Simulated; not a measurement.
Substrate model: beta-cristobalite SiO2(100) with geminal silanols, 2x2 cell, lowest Si atoms H-capped and held; cell 10.3 x 10.3 Å; in-plane lattice constant set by hand; about 5 Å thick over the host's atoms, 20 atoms held. Computed with PBE-D3(BJ) (plane waves to 420 eV, PAW). Sampling: 1x1x1 k points. The slab states were run without spin polarisation. Results hold for this slab, coverage and mesh. Electronic energies at 0 K: ends relaxed, saddle points by climbing-image NEB or a search from the band's top, no zero-point energy. A partial Hessian shows a single imaginary mode at the top, within the atoms moved. The ends were relaxed from one prepared geometry each.

Structure at the top of the path for: BH3 exchanges a ligand with a surface O-H group and H2 forms.

```yaml
crystal:
  lattice:
    - [10.32376, 0.00000, 0.00000]
    - [0.00000, 10.32376, 0.00000]
    - [0.00000, 0.00000, 23.00000]
  atoms:
    - { symbol: Si, position: [0.01537, 0.02829, 0.25102] }
    - { symbol: Si, position: [0.99457, 0.53599, 0.24690] }
    - { symbol: Si, position: [0.51020, 0.03933, 0.24930] }
    - { symbol: Si, position: [0.50076, 0.54103, 0.24994] }
    - { symbol: Si, position: [0.00897, 0.27518, 0.17142] }
    - { symbol: Si, position: [0.00691, 0.78198, 0.17099] }
    - { symbol: Si, position: [0.50743, 0.28517, 0.17194] }
    - { symbol: Si, position: [0.50666, 0.78670, 0.17173] }
    - { symbol: Si, position: [0.25000, 0.25000, 0.09465] }
    - { symbol: Si, position: [0.25000, 0.75000, 0.09465] }
    - { symbol: Si, position: [0.75000, 0.25000, 0.09465] }
    - { symbol: Si, position: [0.75000, 0.75000, 0.09465] }
    - { symbol: O, position: [0.97062, 0.90568, 0.21078] }
    - { symbol: O, position: [0.05691, 0.15331, 0.21066] }
    - { symbol: O, position: [0.97878, 0.40035, 0.21341] }
    - { symbol: O, position: [0.05200, 0.65512, 0.20952] }
    - { symbol: O, position: [0.55833, 0.16456, 0.21140] }
    - { symbol: O, position: [0.47102, 0.91851, 0.20669] }
    - { symbol: O, position: [0.47181, 0.41467, 0.20881] }
    - { symbol: O, position: [0.55219, 0.66477, 0.21199] }
    - { symbol: O, position: [0.12623, 0.31829, 0.12778] }
    - { symbol: O, position: [0.87787, 0.23897, 0.13641] }
    - { symbol: O, position: [0.87801, 0.73924, 0.13635] }
    - { symbol: O, position: [0.12648, 0.81819, 0.12798] }
    - { symbol: O, position: [0.37803, 0.24064, 0.13640] }
    - { symbol: O, position: [0.62672, 0.31914, 0.12782] }
    - { symbol: O, position: [0.37842, 0.74105, 0.13613] }
    - { symbol: O, position: [0.62695, 0.81946, 0.12780] }
    - { symbol: H, position: [0.21505, 0.11523, 0.07800] }
    - { symbol: H, position: [0.28061, 0.33259, 0.04356] }
    - { symbol: H, position: [0.28001, 0.83259, 0.04348] }
    - { symbol: H, position: [0.21511, 0.61510, 0.07819] }
    - { symbol: H, position: [0.71380, 0.11569, 0.07779] }
    - { symbol: H, position: [0.78148, 0.33287, 0.04375] }
    - { symbol: H, position: [0.78147, 0.83252, 0.04363] }
    - { symbol: H, position: [0.71378, 0.61559, 0.07796] }
    - { symbol: O, position: [0.14993, 0.98950, 0.28554] }
    - { symbol: H, position: [0.16096, 0.90011, 0.29878] }
    - { symbol: O, position: [0.90138, 0.06860, 0.29561] }
    - { symbol: H, position: [0.81015, 0.04462, 0.28890] }
    - { symbol: O, position: [0.12788, 0.50600, 0.29323] }
    - { symbol: H, position: [0.16844, 0.42071, 0.29167] }
    - { symbol: O, position: [0.87826, 0.57644, 0.28852] }
    - { symbol: H, position: [0.78653, 0.54614, 0.28679] }
    - { symbol: O, position: [0.39254, 0.08362, 0.29112] }
    - { symbol: H, position: [0.30474, 0.04663, 0.28733] }
    - { symbol: O, position: [0.64083, 0.00024, 0.28764] }
    - { symbol: H, position: [0.62424, 0.93368, 0.31654] }
    - { symbol: O, position: [0.62981, 0.50714, 0.29137] }
    - { symbol: H, position: [0.61007, 0.45925, 0.32651] }
    - { symbol: O, position: [0.37266, 0.56969, 0.28738] }
    - { symbol: H, position: [0.20269, 0.57227, 0.29482] }
    - { symbol: B, position: [0.34352, 0.69352, 0.32316] }
    - { symbol: H, position: [0.23015, 0.72624, 0.30839] }
    - { symbol: H, position: [0.41667, 0.78236, 0.31075] }
    - { symbol: H, position: [0.34404, 0.66773, 0.37476] }
```

| Property | Result |
|---|---|
| Forward barrier | 0.87 eV |
| Backward barrier | 0.85 eV |
| Steps of the saddle search | 25 |
| Barrier without the D3 term at these geometries | 0.88 eV |
| Cost of this run | about 70 core-minutes (a rough figure) |

Here BH3 is the monomer. The forward barrier counts from BH3 already bound to the silanol oxygen (O–B 1.64 Å), not from free BH3, and the backward barrier from the end state with the H2 still in the cell. The cristobalite slab is an idealised model of a hydroxylated silica surface, not a relaxed bulk phase.
